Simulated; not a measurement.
# Si2N2O (Cmc2₁, No. 36)

Method: G0W0@PBEsol (unnamed code hard PAW, contour deformation, complete-basis limit).

Settings: largest k mesh 6×6×6 (not extrapolated in the mesh).

Cell (measured lattice):

Space group Cmc2₁ (No. 36); a = 8.869 Å, b = 5.493 Å, c = 4.849 Å, α = β = γ = 90.00°

| atom | site | symmetry | x | y | z |
|---|---|---|---|---|---|
| Si | 8b | 1 | 0.1808 | 0.1530 | 0.2310 |
| O | 4a | m.. | 0.0000 | 0.2125 | 0.2700 |
| N | 8b | 1 | 0.2823 | 0.3736 | 0.3760 |
(The calculation used a cell of 10 atoms; values per cell refer to that cell.)

```json
{
 "band_gap": "7.43 eV (direct)"
}
```

Note: cell and atoms aren't relaxed at this level; the gap holds a correction of +0.35 eV to the complete basis.

Static lattice: no zero-point or thermal effects.
